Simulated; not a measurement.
**ZrN, response to strain**

The parent structure is ZrN in the rock salt structure (space group Fm-3m, No. 225; a = 4.5531 Å; relaxed with 0.1 eV smearing). Axes: x, y, z lie along the cube axes.

Strains are applied to the cell and any free atomic positions relax.

Level of theory: Kohn–Sham DFT with the PBEsol functional, run with PAW and 420 eV plane waves, without spin-orbit coupling, earlier PAW set.

Candidates:
(a) isotropic strain +1.47 %
(b) isotropic strain −4.79 %
(c) strain tensor (xx, yy, zz, yz, xz, xy) = (+0.08, +1.04, −0.33, +1.07, +0.88, +0.17) %
(d) strain tensor (xx, yy, zz, yz, xz, xy) = (−0.52, +0.13, +2.65, +0.27, +1.48, +0.25) %
(e) uniaxial strain ε_yy = +2.16 %

Notes on the quantities. energy relative to the base: free energy F.

**Question.** Order them by energy relative to the base, lowest first.

**Answer.** (c) strain tensor (xx, yy, zz, yz, xz, xy) = (+0.08, +1.04, −0.33, +1.07, +0.88, +0.17) % (+5.8 meV/atom), (e) uniaxial strain ε_yy = +2.16 % (+9.2 meV/atom), (d) strain tensor (xx, yy, zz, yz, xz, xy) = (−0.52, +0.13, +2.65, +0.27, +1.48, +0.25) % (+17 meV/atom), (a) isotropic strain +1.47 % (+18 meV/atom), (b) isotropic strain −4.79 % (+0.240 eV/atom)

No phonon test of stability was made. All final runs are without spin polarisation. An odd electron count without spin: ZrN.
